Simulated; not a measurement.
# What P on a Ga site, symmetric start does to GaS

Consider a 16-atom supercell of GaS in the beta-GaS type structure (space group P6_3/mmc, No. 194; a = 3.5906 Å, c = 15.4487 Å; layered, stacked along the Cartesian z axis) at its relaxed geometry.

It is then changed as follows: a neutral P on a Ga site, symmetric start, atoms relaxed at fixed cell.

The values are results of PBE-D3(BJ) (plane waves to 420 eV, PAW, no spin-orbit coupling), not measurements. Settings: 4×7×2 k-points, 0.01 eV Fermi–Dirac smearing.

```json
[
 {"quantity": "pressure", "base": "0.0 GPa", "changed": "0.0 GPa", "shift": "0.0 GPa"},
 {"quantity": "shift of the substituted atom off its lattice site, relative to the median shift of the other atoms (most of them in the neighbouring layer, which slides the opposite way, so the value includes that slide and overstates the shift within the atom's own layer)", "base": "–", "changed": "0.87 Å", "shift": "–"}
]
```

Final structure:

```
Ga7PS8
1.0
    5.38595    -3.10958     0.00000
    1.79532     3.10958     0.00000
    0.00000     0.00000    15.44873
P Ga S
1 7 8
Cartesian
  5.85413  -1.30683   2.98075
  1.98535  -1.14624   2.50411
  1.57311   1.16482  10.31061
  5.17824   1.15645  10.33594
  1.55864   1.17318  12.74988
  5.17546   1.15806  12.79057
  5.28269  -0.97691   5.23271
  1.67073  -0.96459   4.95563
  5.16423  -0.90852   9.22422
  1.58760  -0.91660   9.24117
  2.79501   0.45936   1.13518
  5.89974   0.73989   2.08492
  1.75126   1.06196   6.16506
  5.24206   1.11960   6.18218
  5.17078  -0.91230  13.88556
  1.56114  -0.90133  13.81137
```

The cell is small, so the values are those of an ordered compound at a high defect concentration; dilute-limit values will differ. The P atom started on the lattice site and moved well off it, but only within the mirror plane of the starting cell, which the relaxation kept (space group Pm), so the structure may be a saddle. Starting moments died away, wholly or in part, for P on a Ga site; another magnetic solution may exist. The defect cell is spin-polarised and ends with 0.0 μB.

The program is a quantum-chemistry and plane-wave code.
